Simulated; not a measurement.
## A computed series for GaNi3: pressure series

Base system: GaNi$_{3}$ in the Cu3Au type structure (space group Pm-3m, No. 221; a = 3.5294 Å; weakly magnetic (sensitive to the mesh)).

Cell and atoms are relaxed at each pressure.

The values are results of an electronic-structure code, PBEsol, PAW, cutoff 420 eV, spin-orbit coupling left out, not measurements.

```
P (GPa)  V (Å³/atom)
-------  -----------
-2.00         11.101
-1.00         11.045
0.30          10.975
0.70          10.954
1.51          10.913
3.02          10.837
5.02          10.742
7.50          10.629
10.00         10.523
```

### Question
Fit a third-order Birch–Murnaghan equation of state.

### Answer
Least squares on P(V) = (3B₀/2)[(V₀/V)^(7/3) − (V₀/V)^(5/3)]·[1 + (3/4)(B₀′ − 4)((V₀/V)^(2/3) − 1)] gives V₀ = 10.99 Å³/atom, B₀ = 207 GPa and B₀′ = 4.7.

The magnetic state is the one reached from the starting moments; the real material's order can differ, and small cells can't hold many antiferromagnetic ones. Load acts through the strain it causes; cell and atoms are relaxed under it. No phonon test of stability was made. No other phases were tried under pressure.
